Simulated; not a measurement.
The parent structure is K2S in the anti-fluorite structure (space group Fm-3m, No. 225; a = 7.462 Å). Axes: x, y, z lie along the cube axes.

Method: PBE, no spin-orbit coupling.

Before the change:

| Quantity | Result |
|---|---|
| Smallest direct gap | 2.50 eV |
| Band gap | 2.32 eV |

Now apply this change: biaxial strain −0.42 %, plane normal [111], relaxed out of plane (Cartesian); in-plane vectors clamped, the third vector and the atoms free.

Task: What happens to the smallest direct gap?

Result: The smallest direct gap grows by 0.01 eV to 2.51 eV.

Task: Predict the new band gap.

Result: The band gap stays essentially unchanged (2.32 eV against 2.33 eV).

Task: What happens to the out-of-plane strain?

Result: The out-of-plane strain amounts to +0.38 %.

Stability against distortions was not tested.
